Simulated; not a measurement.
Terminations of the (111)A surface of zinc-blende GaP (Ga plane on top), measured from the surface '2x2 with 3 H on 4 top atoms'. Atoms come from or go to: Al: fcc Al, Ga: alpha gallium, H: ½ H2(g), I: ½ I2(g), In: tetragonal indium, O: ½ O2(g), P: black phosphorus, S: ⅛ S8(g). ΔE is the energy of forming the row's surface from that one (negative: more stable at these reservoirs); the vacuum level's shift is aligned on the shared bottom. No zero-point or thermal terms. These are constructed structures in small cells; real faces may alloy, dewet or reconstruct in larger ones, and not all known structures of the face are among them. Slabs of about 13 Å with all that they carry, Fermi-Dirac smearing of 0.025 eV. Bottom of the slabs: H caps. Relaxed from the named starts with such symmetry as they have, on meshes of like density; energies extrapolated to zero smearing; no spin-orbit coupling, no U. Spin-polarised runs, if any, are marked in brackets, and their order is one that fits the cell; the others ran without spin. Where a second, spin-polarised start was run, the lower counts. A dash marks a value that is undefined for that row (no clear gap, or no work function of a gapped slab) or was not read reliably on its mesh.

Calculation: PBE (plane waves to 420 eV, PAW).

```csv
surface,atoms added per 1x1,ΔE per 1x1 (eV),slab gap (eV),shift of the vacuum level (eV),work function (eV)
"OH on every top atom [spin start, no net moment]","+0.25 H, +1 O",-2.56,–,0.99,6.59
2x2 Ga adatom at H3,"+0.25 Ga, -0.75 H",0.43,0.49,-0.93,–
2x2 P adatom at H3,"-0.75 H, +0.25 P",0.37,0.74,0.04,–
2x2 In adatom at T4,"-0.75 H, +0.25 In",0.41,0.43,-0.77,–
"SH on every top atom [spin start, no net moment]","+0.25 H, +1 S",-0.76,–,0.56,6.10
"2x2 O adatom at T4 (1 Ga–O bonds formed) [spin start, no net moment]","-0.75 H, +0.25 O",0.08,–,-0.37,4.31
"2x2 cell from a buckled start [spin, 2.9 μB a cell]",-0.75 H,0.66,–,-0.51,–
2x2 Al adatom at T4,"+0.25 Al, -0.75 H",0.49,0.58,-0.71,–
"Ga trimer, 2x2 (like top atoms buckled by 1.1 Å)","+0.75 Ga, -0.75 H",0.62,0.45,-0.64,–
2x2 Ga adatom at T4,"+0.25 Ga, -0.75 H",0.41,0.50,-0.61,–
"I on every top atom [spin, 0.4 μB a cell]","-0.75 H, +1 I",___,–,0.07,–
2x2 Ga vacancy,"-0.25 Ga, -0.75 H",0.37,1.13,-0.90,–
```

Task: What belongs in the gaps?

Result: 
- I on every top atom [spin, 0.4 μB a cell], ΔE per 1x1 (eV): -0.89
